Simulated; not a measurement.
Related cells compared by their work function (top / bottom face where they differ).

Cell A: a slab of W (bcc, Im-3m) cut along (110), 15 atoms, oblique cell of 6.37 × 2.76 Å (14.3 Å²), symmetry P1 within 0.02 Å, 15.0 Å thick under 16 Å of vacuum, in-plane vectors held at the crystal's; planes from bottom to top: W2 × 7 | F; added, foreign or displaced atoms, above the top plane: F bound to 2 W at 2.14 Å; spin state with PBE: run without spin, k-point mesh 9×20×1.
```xyz
15
Lattice="6.3674 0.0000 0.0000 1.5919 2.2512 0.0000 0.0000 0.0000 30.9211" Properties=species:S:1:pos:R:3 pbc="T T T"
W     -0.0516    -0.0383     8.0645
W      3.1323    -0.0381     8.0645
W      4.7242    -0.0382    10.2346
W      1.5405    -0.0383    10.2341
W     -0.0514    -0.0386    12.4925
W      3.1317    -0.0384    12.4927
W      4.7239    -0.0390    14.7449
W      1.5403    -0.0387    14.7447
W     -0.0519    -0.0372    16.9964
W      3.1300    -0.0417    16.9962
W      4.7224    -0.0402    19.2429
W      1.5385    -0.0406    19.2629
W     -0.1000    -0.0323    21.4286
W      3.1731    -0.0522    21.4292
F      2.3269     1.0771    23.0436
```

Cell B: a slab of W (bcc, Im-3m) cut along (110), 8 atoms, oblique cell of 3.18 × 2.76 Å (7.2 Å²), symmetry P2 within 0.02 Å, 15.0 Å thick under 16 Å of vacuum, in-plane vectors held at the crystal's; planes from bottom to top: W × 7 | F; added, foreign or displaced atoms, above the top plane: F bound to 2 W at 2.12 Å; spin state with PBE: run without spin, k-point mesh 18×20×1.
```yaml
crystal:
  lattice:
    - [3.18370, 0.00000, 0.00000]
    - [1.59185, 2.25122, 0.00000]
    - [0.00000, 0.00000, 30.92111]
  atoms:
    - { symbol: W, position: [0.04749, 0.96701, 0.26051] }
    - { symbol: W, position: [0.54751, 0.96700, 0.33067] }
    - { symbol: W, position: [0.04756, 0.96696, 0.40371] }
    - { symbol: W, position: [0.54762, 0.96688, 0.47655] }
    - { symbol: W, position: [0.04786, 0.96673, 0.54941] }
    - { symbol: W, position: [0.54797, 0.96656, 0.62220] }
    - { symbol: W, position: [0.04831, 0.96639, 0.69308] }
    - { symbol: F, position: [0.04902, 0.46580, 0.74513] }
```

Plane-wave PAW calculations with the program, its default PAW set, cutoff 420 eV, 500 eV for r2SCAN. The structures are at rest with PBE, within the held lattices; other levels are single points on them. Neutral cells; Fermi-Dirac smearing of at most 0.10 eV in the solids, energies taken to zero width. The lattices are those relaxed with PBE, so at other levels the solids can be strained, which adds to the spread. No structure search was made; lower ones may exist. The runs are scalar-relativistic, without spin-orbit coupling. The d electrons get no Hubbard U. No correction for cell size. A dispersion term ran beside these levels; it doesn't touch the electrons. Vacuum level less Fermi level; the slabs are metallic.

Question: Give the work function (top / bottom face where they differ) (eV) at the level r2SCAN, cell by cell.

Answer: 
```
cell       r2SCAN
----  -----------
A     5.48 / 4.86
B     6.31 / 4.85
```

With r2SCAN the top face's value of B exceeds that of A by 0.83 eV.

Question: How do the other levels compare?

Answer: 
| cell | PBE |
|---|---|
| A | 5.34 / 4.79 |
| B | 6.08 / 4.79 |

With PBE the top face's value of B exceeds that of A by 0.74 eV.
